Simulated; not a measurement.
# hypothetical rock salt SbN with two functionals, 6 layers

Consider SbN in the rock salt structure (space group Fm-3m, No. 225; a = 4.982 Å; a hypothetical phase, not in the database extracts checked). Axes: x, y, z lie along the cube axes.

(Cell as relaxed with PBE.)

Levels (PAW): PBE (420 eV, no spin-orbit coupling); PBEsol (420 eV, without spin-orbit coupling).

Each level relaxes its own structure.

```tsv
base	PBE	PBEsol
volume per atom	15.46 Å³	14.92 Å³
lattice parameter a	4.982 Å	4.923 Å
band gap	zero	zero
```

It is then changed as follows: a free-standing slab of 6 layers (12 atoms, 2 a layer) is cut normal to the z axis, with 15 Å of vacuum and the in-plane cell held at bulk.

```csv
quantity,PBE,PBEsol
band gap,0.95 eV,[?]
shortest interatomic distance,2.077 Å,[?]
```

Task: Predict the PBEsol column.

Result: 
- band gap, PBEsol: 0.96 eV
- shortest interatomic distance, PBEsol: 2.064 Å

The two band gaps agree to about 0.01 eV, too close to rank on the k-meshes used (9×9×1 for PBE, 10×10×1 for PBEsol); PBE's shortest interatomic distance lies 0.013 Å above PBEsol's (0.6 %). Neither level is exact; PBEsol is the comparison here, not a measurement.

With Sb present, leaving out spin-orbit coupling can change the band edges. No phonon test of stability was made. All final runs are without spin polarisation. A zero or small gap of SbN can be the functional's error rather than a property of the material. The slab relaxes far from ideal rock salt: short Sb–N bonds form between layers, against 2.491 Å in the PBE bulk.
